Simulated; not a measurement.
System: B20 (FeSi-type) SiOs. Method: r²SCAN-D4 (PAW).

Settings: plane-wave cutoff 500 eV, 8×8×8 k mesh, gaussian smearing 0.02 eV, no spin polarisation, scalar-relativistic PAW data made under PBE.

Computed at the level's own relaxed cell.

**Question.** Give the computed volume per atom, lattice constant a and band gap.

**Answer.** 
- volume per atom = 13.34 Å³/atom
- lattice constant a = 4.744 Å
- band gap = 0.63 eV (on the SCF k mesh)

Spin–orbit coupling is not included.

It cost around 100 core-seconds (rough) of CPU time.
